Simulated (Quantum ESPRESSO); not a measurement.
**Quantum ESPRESSO run on AgIr (P-6m2, 2 atoms in the cell): self-consistent single point**

Level of theory: LDA (PW92), PseudoDojo standard norm-conserving (LDA) pseudopotentials (plane waves; Quantum ESPRESSO 7.5).

This input was run:

```fortran
&control
  calculation = 'scf',
  prefix = 'AgIr',
  outdir = './out',
  pseudo_dir = './',
  tprnfor = .true.,
  tstress = .true.,
/
&system
  ibrav = 0,
  nat = 2,
  ntyp = 2,
  ecutwfc = 90,
  occupations = 'smearing',
  smearing = 'cold',
  degauss = 0.0036749,
/
&electrons
  conv_thr = 1e-10,
  mixing_beta = 0.5,
/
ATOMIC_SPECIES
Ag   107.8682  Ag.upf
Ir   192.2170  Ir.upf
CELL_PARAMETERS angstrom
   2.757349915     0.000000000     0.000000000
  -1.378674957     2.387935074     0.000000000
   0.000000000     0.000000000     4.893010000
ATOMIC_POSITIONS crystal
Ag    0.000000000    0.000000000    0.500000000
Ir    0.666666667    0.333333333    0.000000000
K_POINTS automatic
9 9 5  0 0 0
```

Log, with long lists cut:

```
     Message from routine setup:
     using ibrav=0 with symmetry is DISCOURAGED, use correct ibrav instead
     G-vector sticks info
     --------------------
     sticks:   dense  smooth     PW     G-vecs:    dense   smooth      PW
     Sum         673     673    199                24979    24979    4093

     bravais-lattice index     =            0
     lattice parameter (alat)  =       5.2106  a.u.
     unit-cell volume          =     217.4138 (a.u.)^3
     number of atoms/cell      =            2
     number of atomic types    =            2
     number of electrons       =        36.00
     number of Kohn-Sham states=           22
     kinetic-energy cutoff     =      90.0000  Ry
     charge density cutoff     =     360.0000  Ry
     scf convergence threshold =      1.0E-10
     mixing beta               =       0.5000
     number of iterations used =            8  plain     mixing
     Exchange-correlation= SLA  PW   NOGX NOGC
                           (   1   4   0   0   0   0   0)

     crystal axes: (cart. coord. in units of alat)
               a(1) = (   1.000000   0.000000   0.000000 )
               a(2) = (  -0.500000   0.866025   0.000000 )
               a(3) = (   0.000000   0.000000   1.774534 )

     reciprocal axes: (cart. coord. in units 2 pi/alat)
               b(1) = (  1.000000  0.577350 -0.000000 )
               b(2) = (  0.000000  1.154701  0.000000 )
               b(3) = (  0.000000 -0.000000  0.563528 )

     ./Ag.upf
     Pseudo is Norm-conserving + core correction, Zval = 19.0
     Using radial grid of 1484 points,  6 beta functions with:

     ./Ir.upf
     Pseudo is Norm-conserving + core correction, Zval = 17.0
     Using radial grid of 1296 points,  8 beta functions with:

     atomic species   valence    mass     pseudopotential
     Ag               19.00   107.86820     Ag( 1.00)
     Ir               17.00   192.21700     Ir( 1.00)

     12 Sym. Ops. (no inversion) found

   Cartesian axes

     site n.     atom                  positions (alat units)
         1        Ag     tau(   1) = (   0.0000000   0.0000000   0.8872668  )
         2        Ir     tau(   2) = (   0.5000000   0.2886751   0.0000000  )

     number of k points=    36  Marzari-Vanderbilt smearing, width (Ry)=  0.0037
                       cart. coord. in units 2pi/alat
        k(    1) = (   0.0000000   0.0000000   0.0000000), wk =   0.0049383
        k(    2) = (   0.0000000   0.0000000   0.1127057), wk =   0.0098765
        k(    3) = (   0.0000000   0.0000000   0.2254113), wk =   0.0098765
   [... 33 lines left out ...]

     Dense  grid:    24979 G-vectors     FFT dimensions: (  32,  32,  60)

     Initial potential from superposition of free atoms

     starting charge      35.9996, renormalised to      36.0000

     Self-consistent Calculation

     iteration #  1     ecut=    90.00 Ry     beta= 0.50
     Davidson diagonalization with overlap
     ethr =  1.00E-02,  avg # of iterations =  3.2

     total energy              =    -539.45731575 Ry
     estimated scf accuracy    <       0.62787303 Ry

     iteration #  2     ecut=    90.00 Ry     beta= 0.50
     Davidson diagonalization with overlap
     ethr =  1.74E-03,  avg # of iterations =  2.3

     total energy              =    -539.60083039 Ry
     estimated scf accuracy    <       2.03949979 Ry

     iteration #  3     ecut=    90.00 Ry     beta= 0.50
     Davidson diagonalization with overlap
     ethr =  1.74E-03,  avg # of iterations =  2.0

     total energy              =    -539.82894350 Ry
     estimated scf accuracy    <       0.04091220 Ry

   [... 6 blocks of this kind left out ...]

     iteration # 10     ecut=    90.00 Ry     beta= 0.50
     Davidson diagonalization with overlap
     ethr =  2.90E-10,  avg # of iterations =  1.3

     total energy              =    -539.83208215 Ry
     estimated scf accuracy    <          1.9E-09 Ry

     iteration # 11     ecut=    90.00 Ry     beta= 0.50
     Davidson diagonalization with overlap
     ethr =  5.24E-12,  avg # of iterations =  2.0

     End of self-consistent calculation

          k = 0.0000 0.0000 0.0000 (  3117 PWs)   bands (ev):

   -72.5487 -71.9523 -35.4902 -35.4057 -35.4057 -29.1032 -29.1032 -28.9917
    10.7753  13.0340  15.1103  15.1103  15.3867  16.3511  16.3511  17.0964
    17.0964  18.8507  19.8600  19.8600  23.9074  35.3284

          k = 0.0000 0.0000 0.1127 (  3124 PWs)   bands (ev):

   -72.5486 -71.9523 -35.4897 -35.4057 -35.4057 -29.1032 -29.1032 -28.9929
    11.0457  13.0295  15.0980  15.0980  15.2921  16.2822  16.2822  17.2029
    17.2029  17.7313  19.8486  19.8486  25.6169  34.1937

   [... 34 blocks of this kind left out ...]

     the Fermi energy is    19.6249 ev

!    total energy              =    -539.83208215 Ry
     estimated scf accuracy    <          9.5E-12 Ry
     smearing contrib. (-TS)   =      -0.00006578 Ry
     internal energy E=F+TS    =    -539.83201637 Ry

     The total energy is F=E-TS. E is the sum of the following terms:
     one-electron contribution =    -161.77004200 Ry
     hartree contribution      =     102.60282927 Ry
     xc contribution           =     -88.54672348 Ry
     ewald contribution        =    -392.11808016 Ry

     convergence has been achieved in  11 iterations

     Forces acting on atoms (cartesian axes, Ry/au):

     atom    1 type  1   force =     0.00000000    0.00000000    0.00000000
     atom    2 type  2   force =     0.00000000    0.00000000    0.00000000

     Total force =     0.000000     Total SCF correction =     0.000000

          total   stress  (Ry/bohr**3)                   (kbar)     P=     -159.20
  -0.00113270   0.00000000   0.00000000         -166.63        0.00        0.00
   0.00000000  -0.00113270   0.00000000            0.00     -166.63        0.00
   0.00000000   0.00000000  -0.00098124            0.00        0.00     -144.35

   JOB DONE.
```

The run converged in 11 iterations.

The starting cell comes from a database of computed structures (which also holds hypothetical and non-ambient phases and stackings), without a prior relaxation at this level. Spin polarisation is off. With a pressure of about -16 GPa the cell is away from its equilibrium volume at this level.

Cost on one core of a shared machine: roughly 40 s.
